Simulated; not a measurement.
CdSe in the zinc blende type, held in plane at the (001) lattices named and relaxed along the normal at PBE; tensile side. Left out are strains over 5 %, unequal in-plane strains and gaps under 0.1 eV.

Levels used, each named beside its values: PBE (plane waves to 420 eV, PAW); HSE06 with spin-orbit coupling (plane waves to 420 eV, PAW). Geometries and values that name no level are of the first. Values not marked SOC have no spin–orbit coupling. HSE06 ran on meshes of its own (4×4×3); its edges and gaps are taken over the mesh and over extra points off it, mostly where PBE has its edges.

```csv
in-plane lattice of,in-plane strain (%),HSE06+SOC gap (eV)
CdSe +1 %,1.010,1.23
CdSe +2 %,2.010,1.19
CdSe +3 %,3.010,withheld
CdTe -3 %,3.610,1.11
CdTe -2 %,4.680,1.06
```

Fit y = a + b x to the rows shown by least squares, with x the second column and y the third, and predict the withheld row.

The fit gives a = 1.280 and b = -0.0469, with a root-mean-square miss of 0.003 on the rows shown. At x = 3.010 it predicts 1.14; the run gives 1.14, a miss of 0.00.
